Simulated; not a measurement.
Starting structure for the (110) surface of 3C silicon carbide, Cl on a one-bond C at depth 0.0 Å, H on the other 3 dangling bonds (bottom of the slab: built like the top, H on every dangling bond, free).

```yaml
crystal:
  lattice:
    - [6.19426, 0.00000, 0.00000]
    - [0.00000, 4.38000, 0.00000]
    - [0.00000, 0.00000, 30.00000]
  atoms:
    - { symbol: Si, position: [0.00000, 0.00000, 0.31525] }
    - { symbol: Si, position: [0.50000, 0.00000, 0.31525] }
    - { symbol: C, position: [0.25000, 0.25000, 0.31525] }
    - { symbol: C, position: [0.75000, 0.25000, 0.31525] }
    - { symbol: Si, position: [0.25000, 0.50000, 0.36687] }
    - { symbol: Si, position: [0.75000, 0.50000, 0.36687] }
    - { symbol: C, position: [0.50000, 0.75000, 0.36687] }
    - { symbol: C, position: [0.00000, 0.75000, 0.36687] }
    - { symbol: Si, position: [0.50000, 0.00000, 0.41849] }
    - { symbol: Si, position: [0.00000, 0.00000, 0.41849] }
    - { symbol: C, position: [0.75000, 0.25000, 0.41849] }
    - { symbol: C, position: [0.25000, 0.25000, 0.41849] }
    - { symbol: Si, position: [0.75000, 0.50000, 0.47011] }
    - { symbol: Si, position: [0.25000, 0.50000, 0.47011] }
    - { symbol: C, position: [0.00000, 0.75000, 0.47011] }
    - { symbol: C, position: [0.50000, 0.75000, 0.47011] }
    - { symbol: Si, position: [0.00000, 0.00000, 0.52173] }
    - { symbol: Si, position: [0.50000, 0.00000, 0.52173] }
    - { symbol: C, position: [0.25000, 0.25000, 0.52173] }
    - { symbol: C, position: [0.75000, 0.25000, 0.52173] }
    - { symbol: Si, position: [0.25000, 0.50000, 0.57335] }
    - { symbol: Si, position: [0.75000, 0.50000, 0.57335] }
    - { symbol: C, position: [0.50000, 0.75000, 0.57335] }
    - { symbol: C, position: [0.00000, 0.75000, 0.57335] }
    - { symbol: Si, position: [0.50000, 0.00000, 0.62497] }
    - { symbol: Si, position: [0.00000, 0.00000, 0.62497] }
    - { symbol: C, position: [0.75000, 0.25000, 0.62497] }
    - { symbol: C, position: [0.25000, 0.25000, 0.62497] }
    - { symbol: Si, position: [0.75000, 0.50000, 0.67658] }
    - { symbol: Si, position: [0.25000, 0.50000, 0.67658] }
    - { symbol: C, position: [0.00000, 0.75000, 0.67658] }
    - { symbol: C, position: [0.50000, 0.75000, 0.67658] }
    - { symbol: H, position: [0.00000, 0.80491, 0.27497] }
    - { symbol: H, position: [0.50000, 0.80491, 0.27497] }
    - { symbol: H, position: [0.25000, 0.39895, 0.28450] }
    - { symbol: H, position: [0.75000, 0.39895, 0.28450] }
    - { symbol: H, position: [0.75000, 0.30491, 0.71686] }
    - { symbol: H, position: [0.25000, 0.30491, 0.71686] }
    - { symbol: Cl, position: [0.00000, 0.98463, 0.72503] }
    - { symbol: H, position: [0.50000, 0.89895, 0.70734] }
```

Calculation: PBE (plane waves to 420 eV, PAW).

Set-up: 40 atoms, 13.5 Å thick at the start with caps and adatoms (thin: gaps and levels are the slab's own); mesh 5x7x1; 0.025 eV smearing; dipole correction on; 8 atoms held, the rest relaxed; held to the start's symmetry, so lower structures may exist; no spin, no spin-orbit, no U. Held atoms (counted from 1): 13, 14, 15, 16, 17, 18, 19, 20.

Problem. Which atoms move most when this structure relaxes, how far, and what energy is gained?

Solution. the energy falls by 0.78 eV. In PBE it lies 1.09 eV a 1x1 cell over the lowest computed structure of the same composition (Cl on a one-bond Si at depth 0.0 Å, H on the other 3 dangling bonds). Moves over a fifth of the largest (Å, atoms counted from 1):

| atom | Δx | Δy | Δz |
|---|---|---|---|
| Cl39 | 0.00 | -0.43 | 0.24 |
| H37 | -0.14 | 0.07 | 0.02 |
| H38 | 0.14 | 0.07 | 0.02 |

Path of the relaxation:

| step | E − E_final (eV) |
|---|---|
| 1 | 0.778 |
| 2 | 0.211 |
| 3 | 0.018 |
| 4 | 0.002 |
| 5 | 0.000 |
| 6 | 0.000 |
